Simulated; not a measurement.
Start of a relaxation of (Ga,La)N alloy cell Ga15LaN16 (wurtzite start), prepared with a machine-learned potential:

```xyz
32
Lattice="6.5384 0.0000 0.0000 -3.2692 5.6624 0.0000 0.0000 0.0000 10.5673" Properties=species:S:1:pos:R:3 pbc="T T T"
Ga    -0.0349     1.9077    -0.0879
Ga    -0.0333     1.9067     5.3928
Ga    -1.6346     4.6783    -0.0879
Ga    -1.6346     4.6802     5.3928
Ga     3.3041     1.9077    -0.0879
Ga     3.3026     1.9067     5.3928
Ga     1.6346     4.7187    -0.0098
Ga     1.6346     4.7187     5.2449
La     1.6346     0.9437     2.7393
Ga     1.6346     0.9437     7.9296
Ga    -0.0289     3.7583     2.5875
Ga     0.0190     3.7859     7.9225
Ga     4.9038     0.9771     2.5875
Ga     4.9038     0.9219     7.9225
Ga     3.2981     3.7583     2.5875
Ga     3.2503     3.7859     7.9225
N     -0.1617     1.9808     1.8429
N     -0.0214     1.8998     7.3414
N     -1.6346     4.5320     1.8429
N     -1.6346     4.6940     7.3414
N      3.4309     1.9808     1.8429
N      3.2906     1.8998     7.3414
N      1.6346     4.7187     2.0045
N      1.6346     4.7187     7.2267
N      1.6346     0.9437     5.0561
N      1.6346     0.9437     9.9169
N     -0.0162     3.7656     4.6249
N      0.0255     3.7897     9.8714
N      4.9038     0.9624     4.6249
N      4.9038     0.9143     9.8714
N      3.2854     3.7656     4.6249
N      3.2437     3.7897     9.8714
```

Level of theory: PBE (plane waves to 420 eV, PAW). No spin–orbit coupling. Its k-point mesh 4×4×2, Fermi–Dirac width 0.01 eV.

Held fixed: nothing of the cell; free forces relaxed under 0.03 eV/Å.

Question: What does it relax into, and how much energy is released?

Answer: The energy falls by 0.052 eV, and the end has space group P3m1, which the start had and the run cannot lower.

```xyz
32
Lattice="6.5304 0.0000 0.0000 -3.2652 5.6555 0.0000 0.0000 0.0000 10.6722" Properties=species:S:1:pos:R:3 pbc="T T T"
Ga    -0.0308     1.9029    -0.0788
Ga    -0.0315     1.9034     5.4445
Ga    -1.6326     4.6773    -0.0788
Ga    -1.6326     4.6765     5.4445
Ga     3.2960     1.9029    -0.0788
Ga     3.2967     1.9034     5.4445
Ga     1.6326     4.7129    -0.0102
Ga     1.6326     4.7129     5.3002
La     1.6326     0.9426     2.7794
Ga     1.6326     0.9426     7.9820
Ga    -0.0331     3.7512     2.6122
Ga     0.0155     3.7793     8.0146
Ga     4.8978     0.9808     2.6122
Ga     4.8978     0.9247     8.0146
Ga     3.2983     3.7512     2.6122
Ga     3.2497     3.7793     8.0146
N     -0.1610     1.9781     1.8594
N     -0.0272     1.9008     7.4113
N     -1.6326     4.5270     1.8594
N     -1.6326     4.6815     7.4113
N      3.4262     1.9781     1.8594
N      3.2924     1.9008     7.4113
N      1.6326     4.7129     2.0083
N      1.6326     4.7129     7.3024
N      1.6326     0.9426     5.1090
N      1.6326     0.9426    10.0116
N     -0.0106     3.7642     4.6568
N      0.0232     3.7837     9.9752
N      4.8978     0.9548     4.6568
N      4.8978     0.9158     9.9752
N      3.2758     3.7642     4.6568
N      3.2420     3.7837     9.9752
```
